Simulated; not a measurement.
```xyz
2
Lattice="4.0316 0.0000 0.0000 0.0000 4.0316 0.0000 0.0000 0.0000 3.8986" Properties=species:S:1:pos:R:3 pbc="T T T"
Tl     0.0000     0.0000     0.0000
Br     2.0158     2.0158     1.9493
```

Level of theory: r2SCAN+D4 with spin-orbit coupling, rigid bands (plane waves, PAW). Condition of this run: uniaxial stress zz = 1 GPa (compression positive) (the target of the relaxation). Cell: cell and atoms relaxed with r2SCAN+d4, then loaded as said.

Predict the electron conductivity mass (n e² τ/σ) at 300 K, by direction if it differs.

0.33 (x), 0.33 (y), 0.31 (z) mₑ.

What conductivity effective mass do dilute holes have at 300 K?

0.41 (x), 0.41 (y), 0.58 (z) mₑ.

And the band gap?

1.57 eV at this level; semilocal functionals usually fall short of the measured gap.

Rigid bands, one relaxation time for all states, no polarons. Geometry: cell and atoms relaxed with r2SCAN+D4.
